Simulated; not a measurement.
Input and output of a self-consistent single point for Nb2O5 (C2/m, 7 atoms in the cell) (unnamed code)

Method: LDA (PW92), default PAW files made with PBE (plane waves; the unnamed code).

Input:

Unnamed-code input:
```yaml
crystal:
  lattice:
    - [6.471226, -1.919763, 0.000000]
    - [6.471226, 1.919763, 0.000000]
    - [-0.058550, 0.000000, 3.998098]
  atoms:
    - { symbol: Nb, position: [0.853480, 0.853480, 0.931940] }
    - { symbol: Nb, position: [0.146520, 0.146520, 0.068060] }
    - { symbol: O, position: [0.850960, 0.850960, 0.484370] }
    - { symbol: O, position: [0.149040, 0.149040, 0.515630] }
    - { symbol: O, position: [0.000000, 0.000000, 0.000000] }
    - { symbol: O, position: [0.685100, 0.685100, 0.005430] }
    - { symbol: O, position: [0.314900, 0.314900, 0.994570] }
basis:
  ecutwfc: 420.0 eV
kpoints:
  mp_grid:
    grid: [6, 6, 5]
hamiltonian:
  xc: lda
  pseudopotentials:
    kind: paw
scf:
  occupations:
    method: fixed
output:
  forces: true
  eigenvalues: true
  stress: true
```

Output, abridged:

```
WARN dft: RAYON_NUM_THREADS=1 ignored (pool sized by the plan → 1); use --threads N
Pseudopotentials: kind: paw
Pseudopotential: Nb, paw, valence charge 13
Pseudopotential: O, paw, valence charge 6
Crystal: 7 atoms, lattice volume = 99.339 Å³
Basis set: ecut = 420 eV, 1963 PW (Γ)
Bands: 35, of which v1, the nominal top of the filled ones, is band 28 counted from 1 (27 counted from 0)
Symmetry: 4 space group operations
Space group: C2/m (ITA 12), of the structure as read, at distance tolerance 4.6e-5 Å
k-points: 55 of 180
PAW frozen core: Nb, regenerated for the run's functional, and the local potential with it
PAW frozen core: O, regenerated for the run's functional, and the local potential with it
Initial density: superposition of atomic densities (neutral atoms: chi_scale 0, normalization atom), corrected by the library's trained network
Initial wavefunctions: pseudopotential atomic-orbital guess
Eigensolver: davidson
Functional: x = slater, c = lda
SCF iter   1: F=—  HF=-11667.606814 eV  |F-HF|=—  |Δ(HF+E_count)|=         —  Δρ=1.92e-2  dr2=3.46e-1  ethr=1.77e-3  ⟨swp⟩=5.1  Hψ=7173  notcnv=0  defer=266
all-band conjugate gradients solve this SCF's bands
preconditioner: auto → Resta (q_TF=auto, 2.480 Å⁻¹)
SCF iter   2: F=—  HF=-11667.547108 eV  |F-HF|=—  |Δ(HF+E_count)|=   5.97e-2  Δρ=8.42e-3  dr2=5.69e-2  ethr=6.19e-4  ⟨swp⟩=2.0  Hψ=3309  notcnv=0  defer=259
SCF iter   3: F=—  HF=-11667.536281 eV  |F-HF|=—  |Δ(HF+E_count)|=   1.08e-2  Δρ=2.76e-3  dr2=5.39e-3  ethr=1.02e-4  ⟨swp⟩=2.0  Hψ=2831  notcnv=0  defer=275
SCF iter   4: F=—  HF=-11667.535216 eV  |F-HF|=—  |Δ(HF+E_count)|=   1.07e-3  Δρ=1.50e-3  dr2=2.10e-3  ethr=9.62e-6  ⟨swp⟩=2.0  Hψ=2835  notcnv=0  defer=275
SCF iter   5: F=—  HF=-11667.534793 eV  |F-HF|=—  |Δ(HF+E_count)|=   4.23e-4  Δρ=2.99e-4  dr2=1.20e-4  ethr=3.75e-6  ⟨swp⟩=2.0  Hψ=2879  notcnv=0  defer=273
SCF iter   6: F=—  HF=-11667.534817 eV  |F-HF|=—  |Δ(HF+E_count)|=   2.39e-5  Δρ=1.74e-4  dr2=3.83e-5  ethr=2.15e-7  ⟨swp⟩=2.0  Hψ=2713  notcnv=0  defer=73
SCF iter   7: F=—  HF=-11667.534818 eV  |F-HF|=—  |Δ(HF+E_count)|=   7.96e-7  Δρ=9.85e-5  dr2=1.28e-5  ethr=6.84e-8  ⟨swp⟩=2.0  Hψ=2814  notcnv=0  defer=73
SCF iter   8: F=—  HF=-11667.534818 eV  |F-HF|=—  |Δ(HF+E_count)|=   5.21e-7  Δρ=3.37e-5  dr2=1.36e-6  ethr=2.28e-8  ⟨swp⟩=2.0  Hψ=2787  notcnv=0  defer=73
SCF iter   9: F=—  HF=-11667.534819 eV  |F-HF|=—  |Δ(HF+E_count)|=   8.88e-7  Δρ=1.05e-5  dr2=1.56e-7  ethr=2.43e-9  ⟨swp⟩=2.0  Hψ=2721  notcnv=0  defer=73
SCF iter  10: F=-11667.534819 eV  HF=-11667.534819 eV  |F-HF|=1.94e-9  |Δ(HF+E_count)|=   1.62e-7  Δρ=1.49e-6  dr2=4.02e-9  ethr=1.79e-10  ⟨swp⟩=10.5  Hψ=7939  notcnv=0
SCF 1 converged in 10 iterations: F = -11667.534819 eV  dr2 = 4.02e-9
SCF converged after 10 iterations
Free energy (F): -11667.534819 eV
Harris-Foulkes:  -11667.534819 eV  (|F-HF|=1.94e-9)
Internal energy: -11667.534819 eV  (E = F + TS)
E sigma→0 (E₀):  -11667.534819 eV
Fermi energy:    5.749337 eV
--- Per-component energies (eV) ---
  E_band       = -505.291755
  E_kinetic    = 1652.313801
  E_local      = -4753.811887  (includes V_loc(G=0)·N_el)
  E_nonlocal   = 487.788228
  E_hartree    = 1697.944054
  E_xc         = -707.375593
  E_vxc        = -886.097990  (∫ρ·V_xc dr)
  E_paw        = -6662.238136  (= ΣΔE_a)
  E_vpaw       = -401.385110  (= ΣTr[D̂ρ^β])
  E_aug_tail   = 0.012441  (compensation charges beyond the density's cutoff)
  E_ewald      = -3383.503724
  E_core_change = 1.335996  (= ΣΔE_core)
  E_smearing   = -0.000000  (= −TS)
  E_closure    = -0.000000  (closes the sum)
  Σ components = -11667.534819   (vs F -11667.534819, Δ=0.00e0)
--- Forces (eV/Å), atoms counted from 1 ---
  atom   1  Nb    -0.06634326    -0.00000000    -0.07939132
  atom   2  Nb     0.06634326     0.00000000     0.07939132
  atom   3  O      0.01027770    -0.00000000     0.36107146
  atom   4  O     -0.01027770     0.00000000    -0.36107146
  atom   5  O      0.00000000     0.00000000     0.00000000
  atom   6  O      0.06357681    -0.00000000     0.07602789
  atom   7  O     -0.06357681     0.00000000    -0.07602789
  max |Σ_I F_I| component: 1.39e-17 eV/Å
--- Stress (GPa, compression-positive) ---
       -7.932516       0.000000       0.109958
        0.000000      -7.439347       0.000000
        0.109958       0.000000      -8.725160
  P = ⅓ Tr σ = -8.0323 GPa (-80.323 kbar)
  The stress holds the Pulay correction. Without it, at fixed plane waves, as pw.x and ABINIT print it: P = -8.8362 GPa
--- Band table (eV; the first three rows and the last of 55) ---
  k-point 0: bands = ["-48.7466", "-48.7241", "-25.1893", "-24.9933", "-24.9791", "-24.9446", "-24.8724", "-24.8666", "-11.6393", "-11.0138", "-10.3253", "-10.2564", "-10.2202", "1.2270", "1.2823", "1.4303", "2.9732", "3.0265", "3.5115", "3.7817", [...]
  k-point 1: bands = ["-48.7459", "-48.7234", "-25.1875", "-25.0355", "-25.0194", "-24.9429", "-24.8710", "-24.8666", "-11.5992", "-11.0018", "-10.2911", "-9.9748", "-9.8711", "1.1941", "1.2627", "1.3602", "2.2052", "2.6859", "3.0151", "3.2322", [...]
  k-point 2: bands = ["-48.7448", "-48.7224", "-25.1850", "-25.1030", "-25.0832", "-24.9401", "-24.8686", "-24.8656", "-11.5523", "-10.9874", "-10.2804", "-9.3795", "-9.2291", "0.7399", "1.1553", "1.2254", "1.3474", "1.4739", "1.9674", "2.8740", [...]
  k-point 54: bands = ["-48.7428", "-48.7244", "-25.1119", "-25.1116", "-25.0486", "-24.9700", "-24.9443", "-24.8644", "-11.4114", "-11.0223", "-10.3811", "-9.3649", "-9.2438", "0.3960", "0.9999", "1.0859", "1.1545", "2.0296", "2.3628", "2.8970", [...]
```

The run converged in 10 iterations.

The starting cell comes from a database of computed structures (which also holds hypothetical and non-ambient phases and stackings), without a prior relaxation at this level. Its lattice was rescaled by up to half a per cent. With a pressure of about -8 GPa the cell is away from its equilibrium volume at this level. The unnamed code's pressure includes its estimate of the finite-basis (Pulay) stress. Without the estimate this run gives -8.84 GPa.
